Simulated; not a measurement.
# Short convergence ladders for BaAs3 (Cm, 8 atoms in the cell)

```yaml
crystal:
  lattice:
    - [5.10750, -3.91302, 0.00000]
    - [5.10750, 3.91302, 0.00000]
    - [-2.41685, 0.00000, 5.60576]
  atoms:
    - { symbol: Ba, position: [0.83815, 0.83815, 0.17065] }
    - { symbol: Ba, position: [0.16396, 0.16396, 0.83827] }
    - { symbol: As, position: [0.37553, 0.90333, 0.31902] }
    - { symbol: As, position: [0.62447, 0.09667, 0.68098] }
    - { symbol: As, position: [0.09667, 0.62447, 0.68098] }
    - { symbol: As, position: [0.90333, 0.37553, 0.31902] }
    - { symbol: As, position: [0.50614, 0.50614, 0.29976] }
    - { symbol: As, position: [0.49386, 0.49386, 0.70024] }
```

Base method: LDA (PW92), default PAW files made with PBE (plane waves).

Base settings: basis.ecutwfc = 420 eV; kpoints.mp_grid.grid = 3 3 3; hamiltonian.xc = lda; hamiltonian.pseudopotentials = {kind: paw} (the program's default PAW files); scf.occupations.method = gaussian; scf.occupations.width = 0.1 eV.

The count of work is k-points × plane waves × bands × iterations; it is no time. Core times come from one kind of shared machine, to one figure; runs under 30 s give none.

**The k-point mesh**

The second cell is the first with its lattice scaled by 0.98.

Only quantities that move along the ladder and can be compared are tabulated.

```tsv
kpoints.mp_grid.grid	free energy less the last step's (meV/atom)	energy of the compressed cell less the first (meV/atom)	pressure (GPa)	largest difference of a force vector from the last step's (eV/Å)	count of work / last	core time / last (rough)
1 1 1	308.73	-0.04	-1.32	1.630	0.016	–
2 2 3	16.59	-14.68	-2.85	0.357	0.088	–
3 3 3	6.06	-12.95	-2.75	0.167	0.15	–
4 4 4	-1.05	-14.01	-2.86	0.044	0.27	0.3
5 5 6	-0.65	-13.60	-2.83	0.017	0.71	0.8
6 6 6	0.00	-13.49	-2.82	0.000	1.0	1
```

Coarsest kpoints.mp_grid.grid that holds the pressure within 0.2 GPa of the last step, with all finer ones: 2 2 3, at 0.088 of the last step's count of work; the step before is off by 1.5 GPa.

Coarsest kpoints.mp_grid.grid that holds the energy of the compressed cell less the first within 2 meV/atom of the last step, with all finer ones: 2 2 3, at 0.088 of the last step's count of work; the step before is off by 13 meV/atom.

Coarsest kpoints.mp_grid.grid that holds the forces within 0.02 eV/Å: not settled: the last two steps still differ by 0.017 eV/Å, over half the tolerance, so the ladder does not show it.

The energy difference between the two cells stays within 1 meV/atom of the last step's from 3 3 3 on, the total only from 5 5 6 on: much of the error is common to both cells and cancels.

**The k-point mesh at a smearing width of 0.02 eV**

In this ladder: scf.occupations.width = 0.02 eV.

Only quantities that move along the ladder and can be compared are tabulated.

```csv
kpoints.mp_grid.grid,free energy less the last step's (meV/atom),pressure (GPa),largest difference of a force vector from the last step's (eV/Å),count of work / last,core time / last (rough)
2 2 2,17.15,-2.96,0.307,0.020,–
4 4 4,-1.34,-2.86,0.049,0.081,0.08
5 5 6,-1.29,-2.83,0.029,0.19,0.2
7 7 8,-0.34,-2.82,0.004,0.39,0.4
9 9 10,0.00,-2.81,0.000,1.0,1
```

Coarsest kpoints.mp_grid.grid that holds the forces within 0.01 eV/Å of the last step, with all finer ones: 7 7 8, at 0.39 of the last step's count of work and about 0.4 of the last step's time; the step before is off by 0.029 eV/Å.

Coarsest kpoints.mp_grid.grid that holds the free energy within 2 meV/atom of the last step, with all finer ones: 4 4 4, at 0.081 of the last step's count of work and about 0.08 of the last step's time; the step before is off by 17 meV/atom.

Coarsest kpoints.mp_grid.grid that holds the pressure within 0.1 GPa of the last step, with all finer ones: 4 4 4, at 0.081 of the last step's count of work and about 0.08 of the last step's time; the step before is off by 0.14 GPa.

**The k-point mesh at a smearing width of 0.3 eV**

In this ladder: scf.occupations.width = 0.3 eV.

Only quantities that move along the ladder and can be compared are tabulated.

| kpoints.mp_grid.grid | free energy less the last step's (meV/atom) | largest difference of a force vector from the last step's (eV/Å) | count of work / last | core time / last (rough) |
|---|---|---|---|---|
| 2 2 2 | 11.66 | 0.277 | 0.026 | – |
| 4 4 4 | -1.57 | 0.029 | 0.10 | 0.09 |
| 5 5 6 | -0.42 | 0.005 | 0.21 | 0.2 |
| 7 7 8 | 0.01 | 0.001 | 0.50 | 0.5 |
| 9 9 10 | 0.00 | 0.000 | 1.0 | 1 |

Coarsest kpoints.mp_grid.grid that holds the forces within 0.005 eV/Å of the last step, with all finer ones: 5 5 6, at 0.21 of the last step's count of work and about 0.2 of the last step's time; the step before is off by 0.029 eV/Å.

Coarsest kpoints.mp_grid.grid that holds the free energy within 0.5 meV/atom of the last step, with all finer ones: 5 5 6, at 0.21 of the last step's count of work and about 0.2 of the last step's time; the step before is off by 1.6 meV/atom.

On the base run: the starting cell comes from a database of computed structures (which also holds hypothetical and non-ambient phases and stackings), without a prior relaxation at this level. Its lattice was rescaled by up to half a per cent. One atom was moved a little off its site on purpose. The program's pressure includes its estimate of the finite-basis (Pulay) stress. The run gives no clean gap (levels at the Fermi energy touch, overlap or are partly filled at this smearing), which alone does not show that the compound is a metal. Without a gap this mesh is coarse (it stands for a supercell whose shortest vector is 18 Å).

Keys are those of the program.
